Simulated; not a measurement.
Amorphous Si48N60, 108 atoms at 2.80 g/cm³, one PBE-relaxed geometry, zone centre. Methods: PBE, scalar-relativistic without spin-orbit coupling; r2SCAN, scalar-relativistic without spin-orbit coupling; HSE06, scalar-relativistic without spin-orbit coupling. Plane waves to 420 eV (r2SCAN 500 eV); exact exchange is cut at the cell's faces. The usual formal charges leave 12 electrons over, so the level spacing at the Fermi energy parts defect or band states and needn't be the band gap. At PBE the levels at the filled edge of the gap are localised (band-tail or defect states), and the nearest spread-out levels lie 2.3 eV apart at the zone centre. The higher rungs were started with moments on some atoms, which died out.

Preparation: random packing, a CHGNet melt and quench, and a DFT relaxation. N atoms were pushed apart under 1.9 Å during the dynamics, to hinder bonds among them. The hot cell started wider than the set density and was brought back towards it in steps. It is the lowest in DFT energy of 2 quenches. It is a model cell: composition and starting density were chosen by hand, and all elements were melted together. No dispersion term was used. Its density ended at the set value, 2.80 g/cm³. The simulated quench (nominally 150 K/ps over its main leg) is rapid and tends to freeze in more defects than a deposited or slowly cooled glass has. A cell of this size samples the disorder only roughly. The volume was held where the preparation left it, at a PBE pressure of -4.2 GPa (tension). Stress components on the final sampling reach 6.2 GPa.

The relaxation ran on the zone centre alone. At PBE the level spacing at the Fermi energy is 1.19 eV on a 2×2×2 Γ-centred mesh, and the spacing at the zone centre alone 1.25 eV.

Q: What zone-centre spacing does r2SCAN give, roughly?

A: 1.48 eV (+0.23 eV against PBE).

Q: What zone-centre spacing does HSE06 give, roughly?

A: 2.08 eV (+0.83 eV against PBE).

The highest filled and the lowest empty state spread over these numbers of atoms (participation numbers): PBE: 4.4 and 21.2; r2SCAN: 4.1 and 18.0; HSE06: 3.9 and 15.3.
